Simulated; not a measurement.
This concerns the energy change from cell B to cell A (net 4 O added, other atoms rearranged, in a slab cell with four atoms a plane). Reaction: cell B + 2 O2 (gas) → cell A. Negative: the products are lower in energy.

Cell A: a slab of Si (diamond, Fd-3m) cut along (100), 41 atoms, square cell of 7.74 Å (59.8 Å²), symmetry P1 within 0.02 Å, 11.0 Å thick under 17 Å of vacuum, in-plane vectors held at the crystal's; planes from bottom to top: H4 | Si4H4 | Si4 × 6 | O5, its two faces unlike (dipole correction applied); added, foreign or displaced atoms, above the top plane and below the bottom plane and within the planes: Si2O3 bound through O to 1 Si at 1.66 Å and through its Si to the Si plane below; H bound to 1 Si at 1.51 Å; seven times H bound to 1 Si at 1.50 Å; two times O bound to 1 Si at 1.56 Å; spin state with PBE: net moment 0.7 μB a cell, k-point mesh 3×3×1.
```
H8O5Si28
1.0
    7.73573     0.00000     0.00000
    0.00000     7.73573     0.00000
    0.00000     0.00000    28.31035
Si H O
28 8 5
Cartesian
  0.43541   2.01890   9.09548
  4.29410   1.99876   9.00599
 -0.25198   5.93454   9.03327
  3.62872   5.84880   8.90371
  0.09628   0.08326  10.39544
  3.95506   0.02079  10.22940
  0.08559   3.99682  10.31482
  3.96325   3.96408  10.25724
  2.09603   0.04235  11.68180
  5.82137   0.04574  11.67080
  2.04680   3.98089  11.64341
  5.86821   3.99814  11.65343
  2.08602   2.02707  12.95460
  5.78658   2.03143  12.93412
  2.10361   5.86007  13.08606
  5.85881   5.88328  13.10575
  0.05970   1.90685  14.13250
  3.95552   2.14524  14.45241
  0.11823   5.87469  14.38833
  3.96296   5.85628  14.59706
  0.13133   0.12516  15.66299
  3.90160   0.18594  15.73074
  0.10370   3.79088  15.46130
  3.98213   3.95829  16.11714
  2.02091   0.69935  17.17983
  5.93112   0.31072  17.11807
  1.73431   3.18944  17.04255
  6.20995   3.46418  17.16472
  1.93388   2.01863   8.95389
  7.66090   1.97447   7.68939
  5.78622   1.99422   8.81352
  3.73100   2.01424   7.61876
  5.99008   5.95666   8.88132
  0.27496   5.97605   7.63407
  2.14816   5.83264   8.65892
  4.24910   5.84145   7.54210
  1.88560   0.01244  18.57290
  5.68975  -0.99292  17.93878
  0.75323   3.43975  18.43337
  6.01321   1.88706  17.63205
 -0.51846   4.25318  18.30883
```

Cell B: a slab of Si (diamond, Fd-3m) cut along (100), 37 atoms, square cell of 7.74 Å (59.8 Å²), symmetry P1 within 0.02 Å, 11.1 Å thick under 15 Å of vacuum, in-plane vectors held at the crystal's; planes from bottom to top: H4 | Si4H4 | Si4 × 5 | Si2 × 2 | O, its two faces unlike (dipole correction applied); added, foreign or displaced atoms, above the top plane and below the bottom plane and within the planes: Si2O bound through its Si to 4 Si below, the two shortest bonds at 2.29–2.34 Å; Si2 bound to 4 Si below, the two shortest bonds at 2.30–2.34 Å; eight times H bound to 1 Si at 1.50 Å; spin state with PBE: no moments, k-point mesh 3×3×1.
```yaml
crystal:
  lattice:
    - [7.73573, 0.00000, 0.00000]
    - [0.00000, 7.73573, 0.00000]
    - [0.00000, 0.00000, 26.13059]
  atoms:
    - { symbol: Si, position: [0.01781, 0.25266, 0.34290] }
    - { symbol: Si, position: [0.51696, 0.25353, 0.34356] }
    - { symbol: Si, position: [0.02101, 0.75310, 0.33996] }
    - { symbol: Si, position: [0.52365, 0.75270, 0.34116] }
    - { symbol: Si, position: [0.97286, 0.99895, 0.39050] }
    - { symbol: Si, position: [0.47258, 0.99948, 0.39096] }
    - { symbol: Si, position: [0.97159, 0.50700, 0.39003] }
    - { symbol: Si, position: [0.47354, 0.50640, 0.39163] }
    - { symbol: Si, position: [0.22292, 0.99984, 0.44286] }
    - { symbol: Si, position: [0.72395, 0.99621, 0.44287] }
    - { symbol: Si, position: [0.22068, 0.51362, 0.44244] }
    - { symbol: Si, position: [0.72583, 0.50302, 0.44340] }
    - { symbol: Si, position: [0.24125, 0.25834, 0.49001] }
    - { symbol: Si, position: [0.74559, 0.24772, 0.49319] }
    - { symbol: Si, position: [0.22089, 0.75676, 0.49861] }
    - { symbol: Si, position: [0.72217, 0.74964, 0.49700] }
    - { symbol: Si, position: [0.00083, 0.24976, 0.54538] }
    - { symbol: Si, position: [0.48929, 0.25260, 0.54255] }
    - { symbol: Si, position: [0.96614, 0.75195, 0.55106] }
    - { symbol: Si, position: [0.47245, 0.75154, 0.55044] }
    - { symbol: Si, position: [0.93862, 0.00421, 0.60243] }
    - { symbol: Si, position: [0.47089, 0.01265, 0.59804] }
    - { symbol: Si, position: [0.96530, 0.49318, 0.59955] }
    - { symbol: Si, position: [0.44729, 0.49528, 0.60003] }
    - { symbol: Si, position: [0.20127, 0.11519, 0.62531] }
    - { symbol: Si, position: [0.70173, 0.08289, 0.65675] }
    - { symbol: Si, position: [0.20455, 0.41453, 0.65276] }
    - { symbol: Si, position: [0.70339, 0.36858, 0.62472] }
    - { symbol: H, position: [0.21070, 0.25225, 0.33574] }
    - { symbol: H, position: [0.94625, 0.25268, 0.28965] }
    - { symbol: H, position: [0.71030, 0.25421, 0.33725] }
    - { symbol: H, position: [0.44801, 0.25416, 0.29002] }
    - { symbol: H, position: [0.95037, 0.75459, 0.28663] }
    - { symbol: H, position: [0.21409, 0.75041, 0.33357] }
    - { symbol: H, position: [0.45119, 0.74976, 0.28808] }
    - { symbol: H, position: [0.71625, 0.75614, 0.33389] }
    - { symbol: O, position: [0.22172, 0.45817, 0.71066] }
```

Reference: an isolated O2 molecule (triplet) in a box of 11 × 11 × 13 Å.

Plane-wave PAW calculations with the program, its default PAW set, cutoff 420 eV. The structures are at rest with PBE, within the held lattices. Neutral cells; Fermi-Dirac smearing of at most 0.05 eV in the solids, energies taken to zero width. Larger cells are relaxed from a start prepared with the learned potential CHGNet, on a coarser mesh till forces fall under 0.03 eV/Å, which some starts already meet. A dispersion term (D3(BJ), or D4 for r2SCAN) was computed beside these levels and is taken off wherever the name lacks it. No zero-point or thermal terms. No structure search was made; lower ones may exist. Spin states are those reached from the starting moments, not proven ground states. No correction for cell size.

Predict the value from PBE.

-8.29 eV, for cell B + 2 O2 (gas) → cell A.
